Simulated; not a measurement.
The parent structure is AgI in the zinc blende structure (space group F-43m, No. 216; a = 6.5755 Å).

Perturbation: full substitution Ag → Cu, then cell and atoms are relaxed.

All numbers come from r2SCAN (PAW; 500 eV plane waves; scalar-relativistic without spin-orbit coupling), earlier PAW set.

Base, band edges from the VBM (valence, conduction): X -1.70, 4.01; W -1.56, 5.17; L -0.68, 3.25; Γ 0.00, 1.82; K -1.35, 4.36; U -1.35, 4.36 eV.

Give the band edges at the high-symmetry points of the new zone, measured from its valence-band maximum.


```csv
point,valence edge (eV),conduction edge (eV)
Γ,0.00,1.67
X,-1.57,2.90
U,-1.31,3.36
K,-1.31,3.36
L,-0.75,2.56
W,-1.31,4.87
```

The gap is 1.67 eV, direct at Γ.

With I present, leaving out spin-orbit coupling can change the band edges. Whether these cells are dynamically stable was not tested. The final runs are not spin-polarised.
